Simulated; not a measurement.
## Mg2Ge: response to strain

Base system: Mg2Ge in the anti-fluorite structure (space group Fm-3m, No. 225; a = 6.3644 Å). Axes: x, y, z lie along the cube axes.

Strains are applied to the cell and any free atomic positions relax.

Method: DFT with PBEsol, PAW potentials and a 420 eV plane-wave cutoff, no spin-orbit coupling.

Notes on the quantities. energy relative to the base: free energy F; pressure: mean of the normal stresses, compression positive.

| variant | energy relative to the base | pressure | volume per atom |
|---|---|---|---|
| base | 0 meV/atom | 0.0 GPa | 21.48 Å³ |
| tensor shear ε_xy = +0.86 % | +0.9 meV/atom | 0.0 GPa | 21.48 Å³ |
| tensor shear ε_xy = +1.43 % | +2.4 meV/atom | 0.0 GPa | 21.48 Å³ |
| tensor shear ε_xy = +1.14 % | +1.5 meV/atom | 0.0 GPa | 21.48 Å³ |
| tensor shear ε_xy = +1.71 % | +3.4 meV/atom | 0.1 GPa | 21.48 Å³ |
| tensor shear ε_xy = +2.00 % | +4.6 meV/atom | 0.1 GPa | 21.47 Å³ |
| tensor shear ε_xy = +0.57 % | +0.4 meV/atom | 0.0 GPa | 21.48 Å³ |

Stability against distortions was not tested. All final runs are without spin polarisation.
